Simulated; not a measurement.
CsSnBr3 with two functionals

The reference is CsSnBr₃ in the cubic perovskite structure (space group Pm-3m, No. 221; a = 5.896 Å).

(Cell as relaxed with PBE.)

Levels (PAW, earlier PAW set): PBE (420 eV, no spin-orbit coupling); PBEsol (420 eV, no spin-orbit coupling).

Each level relaxes its own structure.

```csv
quantity,PBE,PBEsol
volume per atom,41.00 Å³,…
lattice parameter a,5.896 Å,…
band gap,0.65 eV,…
gap character,direct at R,…
```

**Question.** Given the PBE results, estimate those of PBEsol.

**Answer.** 
- volume per atom, PBEsol: 38.31 Å³
- lattice parameter a, PBEsol: 5.764 Å
- band gap, PBEsol: 0.22 eV
- gap character, PBEsol: direct at R

PBE's volume per atom lies 2.69 Å³ above PBEsol's (7.0 %); PBE's lattice parameter a lies 0.132 Å above PBEsol's (2.3 %); PBE's band gap lies 0.435 eV above PBEsol's; the two agree on the gap character. Neither level is exact; PBEsol is the comparison here, not a measurement.

No phonon test of stability was made. Many cubic perovskites are stable only at high temperature; tilts and polar distortions were not tested. A zero or small gap of CsSnBr3 can be the functional's error rather than a property of the material.
